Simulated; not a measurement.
A frame of ab initio MD of a melt of Si24O50 on bcc W (001) on one leg of its quench (1848 K at the leg's start), 840 fs into this leg, kinetic temperature 1733 K, at a set volume with crystal atoms held. The leg lasts 0.8 ps and starts with fresh velocities, so the frame isn't in equilibrium. It is a model cell: composition and starting density were chosen by hand.

```yaml
crystal:
  lattice:
    - [9.55290, 0.00000, 0.00000]
    - [0.00000, 9.55290, 0.00000]
    - [0.00000, 0.00000, 21.28870]
  atoms:
    - { symbol: W, position: [0.00000, 0.00000, 0.01409] }
    - { symbol: W, position: [0.00000, 0.33330, 0.01409] }
    - { symbol: W, position: [0.00000, 0.66671, 0.01409] }
    - { symbol: W, position: [0.33330, 0.00000, 0.01409] }
    - { symbol: W, position: [0.33330, 0.33330, 0.01409] }
    - { symbol: W, position: [0.33330, 0.66671, 0.01409] }
    - { symbol: W, position: [0.66671, 0.00000, 0.01409] }
    - { symbol: W, position: [0.66671, 0.33330, 0.01409] }
    - { symbol: W, position: [0.66671, 0.66671, 0.01409] }
    - { symbol: W, position: [0.16665, 0.16665, 0.08887] }
    - { symbol: W, position: [0.16665, 0.49995, 0.08887] }
    - { symbol: W, position: [0.16665, 0.83336, 0.08887] }
    - { symbol: W, position: [0.49995, 0.16665, 0.08887] }
    - { symbol: W, position: [0.49995, 0.49995, 0.08887] }
    - { symbol: W, position: [0.49995, 0.83336, 0.08887] }
    - { symbol: W, position: [0.83336, 0.16665, 0.08887] }
    - { symbol: W, position: [0.83336, 0.49995, 0.08887] }
    - { symbol: W, position: [0.83336, 0.83336, 0.08887] }
    - { symbol: W, position: [0.00000, 0.00000, 0.16365] }
    - { symbol: W, position: [0.00000, 0.33330, 0.16365] }
    - { symbol: W, position: [0.00000, 0.66671, 0.16365] }
    - { symbol: W, position: [0.33330, 0.00000, 0.16365] }
    - { symbol: W, position: [0.33330, 0.33330, 0.16365] }
    - { symbol: W, position: [0.33330, 0.66671, 0.16365] }
    - { symbol: W, position: [0.66671, 0.00000, 0.16365] }
    - { symbol: W, position: [0.66671, 0.33330, 0.16365] }
    - { symbol: W, position: [0.66671, 0.66671, 0.16365] }
    - { symbol: W, position: [0.16665, 0.16665, 0.23844] }
    - { symbol: W, position: [0.16665, 0.49995, 0.23844] }
    - { symbol: W, position: [0.16665, 0.83336, 0.23844] }
    - { symbol: W, position: [0.49995, 0.16665, 0.23844] }
    - { symbol: W, position: [0.49995, 0.49995, 0.23844] }
    - { symbol: W, position: [0.49995, 0.83336, 0.23844] }
    - { symbol: W, position: [0.83336, 0.16665, 0.23844] }
    - { symbol: W, position: [0.83336, 0.49995, 0.23844] }
    - { symbol: W, position: [0.83336, 0.83336, 0.23844] }
    - { symbol: W, position: [0.00000, 0.00000, 0.31326] }
    - { symbol: W, position: [0.00000, 0.33330, 0.31326] }
    - { symbol: W, position: [0.00000, 0.66671, 0.31326] }
    - { symbol: W, position: [0.33330, 0.00000, 0.31326] }
    - { symbol: W, position: [0.33330, 0.33330, 0.31326] }
    - { symbol: W, position: [0.33330, 0.66671, 0.31326] }
    - { symbol: W, position: [0.66671, 0.00000, 0.31326] }
    - { symbol: W, position: [0.66671, 0.33330, 0.31326] }
    - { symbol: W, position: [0.66671, 0.66671, 0.31326] }
    - { symbol: Si, position: [0.83390, 0.58564, 0.63862] }
    - { symbol: Si, position: [0.23318, 0.50705, 0.81211] }
    - { symbol: Si, position: [0.73659, 0.28583, 0.67337] }
    - { symbol: Si, position: [0.81554, 0.74370, 0.43375] }
    - { symbol: Si, position: [0.50443, 0.18363, 0.37280] }
    - { symbol: Si, position: [0.26137, 0.09292, 0.89699] }
    - { symbol: Si, position: [0.19819, 0.14798, 0.40178] }
    - { symbol: Si, position: [0.46114, 0.52159, 0.92759] }
    - { symbol: Si, position: [0.50980, 0.84223, 0.35995] }
    - { symbol: Si, position: [0.54542, 0.60227, 0.67109] }
    - { symbol: Si, position: [0.28212, 0.18324, 0.78356] }
    - { symbol: Si, position: [0.94984, 0.55579, 0.88300] }
    - { symbol: Si, position: [0.18180, 0.14279, 0.55004] }
    - { symbol: Si, position: [0.70155, 0.01618, 0.45815] }
    - { symbol: Si, position: [0.31630, 0.44594, 0.58746] }
    - { symbol: Si, position: [0.81004, 0.16597, 0.95398] }
    - { symbol: Si, position: [0.50806, 0.13645, 0.74738] }
    - { symbol: Si, position: [0.02808, 0.62038, 0.52430] }
    - { symbol: Si, position: [0.87763, 0.08890, 0.57583] }
    - { symbol: Si, position: [0.74985, 0.50824, 0.76184] }
    - { symbol: Si, position: [0.26191, 0.66028, 0.67813] }
    - { symbol: Si, position: [0.25710, 0.50397, 0.45037] }
    - { symbol: Si, position: [0.65456, 0.96746, 0.86924] }
    - { symbol: Si, position: [0.10482, 0.88350, 0.60498] }
    - { symbol: O, position: [0.41103, 0.02628, 0.92747] }
    - { symbol: O, position: [0.77260, 0.10584, 0.88340] }
    - { symbol: O, position: [0.55566, 0.21454, 0.68495] }
    - { symbol: O, position: [0.33712, 0.09496, 0.71749] }
    - { symbol: O, position: [0.87993, 0.65044, 0.49019] }
    - { symbol: O, position: [0.44049, 0.72450, 0.66988] }
    - { symbol: O, position: [0.20004, 0.55650, 0.63241] }
    - { symbol: O, position: [0.80053, 0.52825, 0.83691] }
    - { symbol: O, position: [0.15188, 0.67303, 0.96173] }
    - { symbol: O, position: [0.60344, 0.42902, 0.93702] }
    - { symbol: O, position: [0.16468, 0.96413, 0.95418] }
    - { symbol: O, position: [0.87319, 0.58973, 0.71575] }
    - { symbol: O, position: [0.25045, 0.24759, 0.94050] }
    - { symbol: O, position: [0.04896, 0.21846, 0.38397] }
    - { symbol: O, position: [0.24292, 0.29353, 0.57786] }
    - { symbol: O, position: [0.94091, 0.77621, 0.38787] }
    - { symbol: O, position: [0.80832, 0.15633, 0.64257] }
    - { symbol: O, position: [0.09478, 0.51867, 0.47159] }
    - { symbol: O, position: [0.43802, 0.22426, 0.80429] }
    - { symbol: O, position: [0.58774, 0.55717, 0.74365] }
    - { symbol: O, position: [0.83765, 0.43519, 0.34691] }
    - { symbol: O, position: [0.17093, 0.97508, 0.37174] }
    - { symbol: O, position: [0.36067, 0.50530, 0.51564] }
    - { symbol: O, position: [0.49842, 0.70043, 0.93360] }
    - { symbol: O, position: [0.34409, 0.49126, 0.86696] }
    - { symbol: O, position: [0.08023, 0.58595, 0.82840] }
    - { symbol: O, position: [0.71239, 0.64797, 0.39648] }
    - { symbol: O, position: [0.30895, 0.35883, 0.41998] }
    - { symbol: O, position: [0.22526, 0.00488, 0.59310] }
    - { symbol: O, position: [0.59578, 0.14139, 0.43930] }
    - { symbol: O, position: [0.74820, 0.06885, 0.53407] }
    - { symbol: O, position: [0.28507, 0.61156, 0.74959] }
    - { symbol: O, position: [0.11625, 0.76240, 0.53410] }
    - { symbol: O, position: [0.89741, 0.70196, 0.93140] }
    - { symbol: O, position: [0.76938, 0.34017, 0.74377] }
    - { symbol: O, position: [0.70987, 0.85192, 0.46561] }
    - { symbol: O, position: [0.97713, 0.17713, 0.95237] }
    - { symbol: O, position: [0.67393, 0.66477, 0.62666] }
    - { symbol: O, position: [0.64251, 0.02650, 0.78653] }
    - { symbol: O, position: [0.20621, 0.06305, 0.82844] }
    - { symbol: O, position: [0.94152, 0.93731, 0.60437] }
    - { symbol: O, position: [0.21147, 0.14998, 0.47918] }
    - { symbol: O, position: [0.20743, 0.35061, 0.78993] }
    - { symbol: O, position: [0.77584, 0.41280, 0.62247] }
    - { symbol: O, position: [0.95697, 0.43680, 0.93558] }
    - { symbol: O, position: [0.97936, 0.58052, 0.59336] }
    - { symbol: O, position: [0.16847, 0.81325, 0.67187] }
    - { symbol: O, position: [0.28996, 0.61341, 0.39486] }
    - { symbol: O, position: [0.45306, 0.46355, 0.63280] }
    - { symbol: O, position: [0.01048, 0.17439, 0.54635] }
```

The numbers are results of PBE, scalar-relativistic without spin-orbit coupling (plane waves to 420 eV, PAW), not measurements. Sampling: the zone centre alone; Fermi-Dirac width 0.1 eV; no spin polarisation. One k-point is coarse where levels lie close to the Fermi energy, as here: forces can move by some tenths of an eV/Å on a denser mesh.

List the forces that the calculation returns.


```json
[
 {"atom": "W1", "Fx": "0.32", "Fy": "0.76", "Fz": "0.23"},
 {"atom": "W2", "Fx": "-1.41", "Fy": "0.47", "Fz": "0.54"},
 {"atom": "W3", "Fx": "-0.26", "Fy": "0.34", "Fz": "-0.09"},
 {"atom": "W4", "Fx": "0.15", "Fy": "-1.14", "Fz": "1.78"},
 {"atom": "W5", "Fx": "-0.10", "Fy": "0.35", "Fz": "0.79"},
 {"atom": "W6", "Fx": "-0.55", "Fy": "-0.07", "Fz": "0.29"},
 {"atom": "W7", "Fx": "0.09", "Fy": "-0.28", "Fz": "2.48"},
 {"atom": "W8", "Fx": "-0.15", "Fy": "0.12", "Fz": "0.58"},
 {"atom": "W9", "Fx": "-0.87", "Fy": "0.78", "Fz": "-0.19"},
 {"atom": "W10", "Fx": "0.35", "Fy": "-0.37", "Fz": "0.59"},
 {"atom": "W11", "Fx": "0.76", "Fy": "-0.95", "Fz": "0.54"},
 {"atom": "W12", "Fx": "0.39", "Fy": "0.01", "Fz": "1.40"},
 {"atom": "W13", "Fx": "-0.11", "Fy": "0.36", "Fz": "-0.56"},
 {"atom": "W14", "Fx": "0.13", "Fy": "0.50", "Fz": "0.19"},
 {"atom": "W15", "Fx": "0.11", "Fy": "0.30", "Fz": "-0.55"},
 {"atom": "W16", "Fx": "-0.32", "Fy": "-0.26", "Fz": "1.09"},
 {"atom": "W17", "Fx": "-0.48", "Fy": "-0.22", "Fz": "0.15"},
 {"atom": "W18", "Fx": "-0.80", "Fy": "0.34", "Fz": "-0.34"},
 {"atom": "W19", "Fx": "-0.28", "Fy": "0.08", "Fz": "0.06"},
 {"atom": "W20", "Fx": "-0.09", "Fy": "0.07", "Fz": "-0.08"},
 {"atom": "W21", "Fx": "-0.07", "Fy": "0.02", "Fz": "0.01"},
 {"atom": "W22", "Fx": "0.05", "Fy": "0.14", "Fz": "0.15"},
 {"atom": "W23", "Fx": "0.13", "Fy": "0.24", "Fz": "-0.05"},
 {"atom": "W24", "Fx": "0.08", "Fy": "0.23", "Fz": "-0.13"},
 {"atom": "W25", "Fx": "-0.06", "Fy": "-0.42", "Fz": "-0.27"},
 {"atom": "W26", "Fx": "0.18", "Fy": "-0.19", "Fz": "0.05"},
 {"atom": "W27", "Fx": "0.30", "Fy": "-0.26", "Fz": "-0.13"},
 {"atom": "W28", "Fx": "0.23", "Fy": "0.13", "Fz": "-0.67"},
 {"atom": "W29", "Fx": "-0.17", "Fy": "-0.42", "Fz": "0.52"},
 {"atom": "W30", "Fx": "-0.49", "Fy": "-0.89", "Fz": "0.12"},
 {"atom": "W31", "Fx": "-0.20", "Fy": "0.17", "Fz": "-0.38"},
 {"atom": "W32", "Fx": "-0.19", "Fy": "-0.13", "Fz": "0.90"},
 {"atom": "W33", "Fx": "0.06", "Fy": "0.44", "Fz": "-2.07"},
 {"atom": "W34", "Fx": "0.12", "Fy": "0.37", "Fz": "0.58"},
 {"atom": "W35", "Fx": "-0.03", "Fy": "0.69", "Fz": "-0.19"},
 {"atom": "W36", "Fx": "0.08", "Fy": "-0.24", "Fz": "0.45"},
 {"atom": "W37", "Fx": "0.12", "Fy": "-0.39", "Fz": "-0.82"},
 {"atom": "W38", "Fx": "0.50", "Fy": "-0.38", "Fz": "-1.62"},
 {"atom": "W39", "Fx": "-0.57", "Fy": "0.94", "Fz": "-1.75"},
 {"atom": "W40", "Fx": "0.73", "Fy": "0.06", "Fz": "-0.06"},
 {"atom": "W41", "Fx": "-0.30", "Fy": "-0.65", "Fz": "0.53"},
 {"atom": "W42", "Fx": "1.06", "Fy": "0.90", "Fz": "-1.62"},
 {"atom": "W43", "Fx": "0.96", "Fy": "1.44", "Fz": "-1.33"},
 {"atom": "W44", "Fx": "0.94", "Fy": "-0.29", "Fz": "-0.97"},
 {"atom": "W45", "Fx": "-1.10", "Fy": "0.75", "Fz": "-2.28"},
 {"atom": "Si46", "Fx": "-0.82", "Fy": "-3.02", "Fz": "-0.90"},
 {"atom": "Si47", "Fx": "-0.90", "Fy": "2.82", "Fz": "-2.05"},
 {"atom": "Si48", "Fx": "-2.72", "Fy": "0.29", "Fz": "-0.86"},
 {"atom": "Si49", "Fx": "0.78", "Fy": "-1.52", "Fz": "2.79"},
 {"atom": "Si50", "Fx": "0.79", "Fy": "-1.24", "Fz": "-0.49"},
 {"atom": "Si51", "Fx": "-0.08", "Fy": "-1.01", "Fz": "6.43"},
 {"atom": "Si52", "Fx": "1.87", "Fy": "0.17", "Fz": "0.63"},
 {"atom": "Si53", "Fx": "-2.63", "Fy": "1.30", "Fz": "-0.38"},
 {"atom": "Si54", "Fx": "-1.60", "Fy": "-0.93", "Fz": "0.75"},
 {"atom": "Si55", "Fx": "0.10", "Fy": "-2.24", "Fz": "-2.10"},
 {"atom": "Si56", "Fx": "-2.04", "Fy": "2.04", "Fz": "-2.96"},
 {"atom": "Si57", "Fx": "-1.60", "Fy": "2.45", "Fz": "-1.81"},
 {"atom": "Si58", "Fx": "-0.90", "Fy": "1.99", "Fz": "2.72"},
 {"atom": "Si59", "Fx": "1.61", "Fy": "2.60", "Fz": "0.06"},
 {"atom": "Si60", "Fx": "0.29", "Fy": "0.99", "Fz": "0.35"},
 {"atom": "Si61", "Fx": "-2.35", "Fy": "-0.55", "Fz": "-0.30"},
 {"atom": "Si62", "Fx": "2.13", "Fy": "-3.10", "Fz": "-0.78"},
 {"atom": "Si63", "Fx": "-1.46", "Fy": "2.04", "Fz": "-0.85"},
 {"atom": "Si64", "Fx": "1.58", "Fy": "0.46", "Fz": "4.02"},
 {"atom": "Si65", "Fx": "2.33", "Fy": "0.13", "Fz": "1.44"},
 {"atom": "Si66", "Fx": "3.02", "Fy": "6.14", "Fz": "3.40"},
 {"atom": "Si67", "Fx": "1.95", "Fy": "-0.98", "Fz": "1.47"},
 {"atom": "Si68", "Fx": "1.28", "Fy": "2.63", "Fz": "-2.14"},
 {"atom": "Si69", "Fx": "1.25", "Fy": "-2.78", "Fz": "-0.73"},
 {"atom": "O70", "Fx": "-0.75", "Fy": "0.45", "Fz": "-1.63"},
 {"atom": "O71", "Fx": "-1.29", "Fy": "-1.13", "Fz": "-0.77"},
 {"atom": "O72", "Fx": "3.69", "Fy": "1.49", "Fz": "-0.63"},
 {"atom": "O73", "Fx": "0.09", "Fy": "1.00", "Fz": "2.75"},
 {"atom": "O74", "Fx": "-0.99", "Fy": "0.53", "Fz": "-0.15"},
 {"atom": "O75", "Fx": "-4.70", "Fy": "1.37", "Fz": "-0.24"},
 {"atom": "O76", "Fx": "1.05", "Fy": "-4.74", "Fz": "-4.32"},
 {"atom": "O77", "Fx": "0.64", "Fy": "0.26", "Fz": "-0.77"},
 {"atom": "O78", "Fx": "2.27", "Fy": "-0.07", "Fz": "-1.50"},
 {"atom": "O79", "Fx": "0.52", "Fy": "0.04", "Fz": "-0.85"},
 {"atom": "O80", "Fx": "0.53", "Fy": "2.08", "Fz": "-2.02"},
 {"atom": "O81", "Fx": "-1.33", "Fy": "0.03", "Fz": "-0.95"},
 {"atom": "O82", "Fx": "0.45", "Fy": "-1.33", "Fz": "-2.17"},
 {"atom": "O83", "Fx": "-1.62", "Fy": "-0.31", "Fz": "1.09"},
 {"atom": "O84", "Fx": "0.48", "Fy": "-0.11", "Fz": "0.79"},
 {"atom": "O85", "Fx": "2.57", "Fy": "1.03", "Fz": "-1.33"},
 {"atom": "O86", "Fx": "1.92", "Fy": "-2.00", "Fz": "-1.26"},
 {"atom": "O87", "Fx": "0.66", "Fy": "-0.84", "Fz": "0.32"},
 {"atom": "O88", "Fx": "1.31", "Fy": "0.75", "Fz": "2.28"},
 {"atom": "O89", "Fx": "1.43", "Fy": "-0.38", "Fz": "-0.11"},
 {"atom": "O90", "Fx": "-0.34", "Fy": "0.22", "Fz": "-0.46"},
 {"atom": "O91", "Fx": "-0.76", "Fy": "1.51", "Fz": "2.49"},
 {"atom": "O92", "Fx": "-1.61", "Fy": "0.49", "Fz": "0.58"},
 {"atom": "O93", "Fx": "0.00", "Fy": "-2.63", "Fz": "1.02"},
 {"atom": "O94", "Fx": "2.67", "Fy": "0.91", "Fz": "1.71"},
 {"atom": "O95", "Fx": "-0.70", "Fy": "-1.13", "Fz": "2.10"},
 {"atom": "O96", "Fx": "-1.34", "Fy": "-2.37", "Fz": "0.38"},
 {"atom": "O97", "Fx": "-0.81", "Fy": "-1.31", "Fz": "-2.12"},
 {"atom": "O98", "Fx": "-1.05", "Fy": "1.06", "Fz": "-1.41"},
 {"atom": "O99", "Fx": "-1.86", "Fy": "0.52", "Fz": "0.90"},
 {"atom": "O100", "Fx": "-2.38", "Fy": "-0.75", "Fz": "-4.02"},
 {"atom": "O101", "Fx": "-1.00", "Fy": "-1.73", "Fz": "2.35"},
 {"atom": "O102", "Fx": "0.85", "Fy": "2.57", "Fz": "2.32"},
 {"atom": "O103", "Fx": "0.07", "Fy": "-1.75", "Fz": "-0.71"},
 {"atom": "O104", "Fx": "0.06", "Fy": "0.39", "Fz": "0.68"},
 {"atom": "O105", "Fx": "-0.81", "Fy": "-0.23", "Fz": "1.43"},
 {"atom": "O106", "Fx": "3.11", "Fy": "-1.20", "Fz": "-1.01"},
 {"atom": "O107", "Fx": "2.53", "Fy": "-0.79", "Fz": "0.60"},
 {"atom": "O108", "Fx": "-3.01", "Fy": "0.59", "Fz": "0.24"},
 {"atom": "O109", "Fx": "-0.39", "Fy": "1.11", "Fz": "-0.89"},
 {"atom": "O110", "Fx": "0.94", "Fy": "-0.04", "Fz": "-0.16"},
 {"atom": "O111", "Fx": "1.43", "Fy": "-1.64", "Fz": "-4.09"},
 {"atom": "O112", "Fx": "-0.42", "Fy": "-4.54", "Fz": "-1.41"},
 {"atom": "O113", "Fx": "-0.30", "Fy": "0.96", "Fz": "1.53"},
 {"atom": "O114", "Fx": "1.22", "Fy": "0.08", "Fz": "-0.37"},
 {"atom": "O115", "Fx": "-3.50", "Fy": "-0.20", "Fz": "2.72"},
 {"atom": "O116", "Fx": "-0.65", "Fy": "-1.07", "Fz": "-1.48"},
 {"atom": "O117", "Fx": "-0.57", "Fy": "0.65", "Fz": "1.29"},
 {"atom": "O118", "Fx": "1.27", "Fy": "0.76", "Fz": "0.71"},
 {"atom": "O119", "Fx": "-0.69", "Fy": "-0.71", "Fz": "0.93"}
]
```
(forces in eV/Å)
